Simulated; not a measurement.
## Formation energy of neutral substitutional vanadium on a Si site in SiC (4H, P6₃mc): levels of theory

We look at the formation energy of neutral vanadium on a silicon site (V_Si, here not the silicon vacancy) in SiC (4H, P6₃mc). Reaction: 64 SiC (4H) + V (bcc) → cell A + Si (diamond).

A: a supercell of 128 sites of SiC (4H, P6₃mc) with V on a hexagonal (h) Si site, not the quasi-cubic (k) one (4 C at 1.97 Å); an odd number of electrons; spin state with PBE: net moment 1.0 μB a cell.

Method: PAW, neutral cells at 0 K with nuclei at rest, on structures from PBE. The program runs with its PAW set soft_1. Other levels take these structures. The lattices are those relaxed with PBE, so at other levels the solids can be strained, which adds to the spread. Larger cells are relaxed from a start prepared with the learned potential CHGNet till forces fall under 0.03 eV/Å, which some starts already meet. A dispersion term (D3(BJ), or D4 for r2SCAN) was computed beside these levels and is taken off wherever the name lacks it. Space groups of crystals are read within 0.01 Å. No search over spin orders was made beyond those shown. Mesh and cell size may move defect energies by 0.1 eV or more. The value holds for the reservoirs listed; other chemical potentials shift it. Cell A has symmetry P3m1 within 0.02 Å and got no random move, so less symmetric positions, which may lie lower, weren't tried.

```json
[
 {"Functional": "PBE", "value (eV)": "2.32"},
 {"Functional": "PBE+D3(BJ)", "value (eV)": "2.52"},
 {"Functional": "LDA", "value (eV)": "2.50"},
 {"Functional": "PBEsol", "value (eV)": "?"},
 {"Functional": "RPBE", "value (eV)": "?"}
]
```

**Question.** Complete the blanks.

**Answer.** 
- PBEsol, value (eV): 2.45
- RPBE, value (eV): 2.25

The levels shown span 0.27 eV, from RPBE (2.25) to PBE+D3(BJ) (2.52).
